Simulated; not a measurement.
## MgSe: strain along the normal

MgSe (rock salt, Fm-3m, 20.230 Å³/atom at rest) under an equal strain ε in the (111) plane with the normal axis free, as in a coherent film. PBEsol in a plane-wave DFT program (PAW, default set), 420 eV, 10×10×10 Γ-centred mesh, Fermi-Dirac smearing 0.05 eV; ions are relaxed within the symmetry of each cell.

Here s stands for strain and y for normal strain.

```csv
strain (%),normal strain (%)
-1.25,0.74
-0.83,0.49
-0.42,0.25
0.00,0.00
0.42,-0.25
0.83,-0.49
1.25,-0.74
2.50,?
```

Fit y of the 7 rows that show it with a straight line. Means: s 0, y 0.000. About the means, the sum of products is -2.8734 and the sum of squares of s is 4.8556; the slope is their ratio. Least squares gives y = 0.000 - 0.5918·s. Residuals (row less fit): 0.000, -0.001, 0.001, 0.000, -0.001, 0.001, 0.000; standard error 0.001 (degrees of freedom: 5). The slope, -0.59 ± 0.00, is the elastic response of the normal axis.

Q: What does the fit predict for y at s = 2.50, and how far is the calculated value from it?

A: y = 0.000 - 0.5918 × 2.50 = -1.480%. The calculation gives -1.47%, 0.010% above the prediction (0.5 % of the range of y over all eight rows, this one included). The row lies outside the fitted rows, so this is an extrapolation. The fitted rows scatter only by rounding.

Rows are the converged runs of the series near zero and its far end; series whose fitted rows scatter by over a few per cent of the range, as at a crossing or softening among them, aren't shown in this form. Most that stay on the fit to the last digits aren't either.
